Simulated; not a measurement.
Here is the system:

```
MgTe
1.0
    4.50890     0.00000     0.09018
   -2.25445     3.90482    -0.04509
    0.14675     0.00000     7.33770
Mg Te
2 2
Cartesian
  0.13158   2.59991   7.33634
  2.31265   1.30491   3.71258
  0.07035   2.60691   2.76033
  2.39818   1.29791   6.47427
```

No spin polarisation.

All numbers come from Kohn–Sham DFT with the LDA functional, run with PAW and 420 eV plane waves, no spin-orbit coupling. Settings: 9×9×5 k-points, 0.05 eV Fermi–Dirac smearing.

Q: What is the computed pressure (mean of the normal stresses, compression positive)?

A: -0.01 GPa.

Q: What is the computed space group?

A: Cc (No. 9).

The cells carry an imposed strain or load. Stability against distortions was not tested. The cell was made from MgTe in the wurtzite structure (space group P6_3mc, No. 186) by this change: tensor shear ε_xz = +2.00 %.
